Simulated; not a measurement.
The starting structures come from a database of crystals and need not be the phases stable at ambient conditions.

Inside the gap of an insulator the Bloch states are evanescent, with a wavenumber k + iκ along the transport direction.

Here is the system:

```yaml
crystal:
  lattice:
    - [4.61443, 0.00000, 0.00000]
    - [0.00000, 4.61443, 0.00000]
    - [0.00000, 0.00000, 4.61443]
  atoms:
    - { symbol: Si, position: [0.83758, 0.66242, 0.66242] }
    - { symbol: Si, position: [0.66242, 0.33758, 0.16242] }
    - { symbol: Si, position: [0.33758, 0.83758, 0.33758] }
    - { symbol: Si, position: [0.16242, 0.16242, 0.83758] }
    - { symbol: Ru, position: [0.12941, 0.37059, 0.37059] }
    - { symbol: Ru, position: [0.37059, 0.62941, 0.87059] }
    - { symbol: Ru, position: [0.62941, 0.12941, 0.62941] }
    - { symbol: Ru, position: [0.87059, 0.87059, 0.12941] }
```

Space group of this cell: P2_13. The cell is strained (all lengths scaled by 0.98); by r2SCAN its mean pressure is 17.4 GPa.

Transport runs along the normal of the first two printed cell vectors, the (001) plane of the conventional cell.

The gap is the functional's own, uncorrected, and κ follows it; spin-orbit coupling is left out. Mid-gap values are interpolated between the computed energies.

### Question
Compute, with r2SCAN, the band gap and the smallest decay constant κ at mid-gap.

### Answer
Gap 0.31 eV on a 8×8×8 mesh; κ = 0.124 1/Å, at (0.375, 0.000) of the in-plane reciprocal vectors. At the zone centre, at the nearest computed energy, the slowest state has κ = 0.15 1/Å.
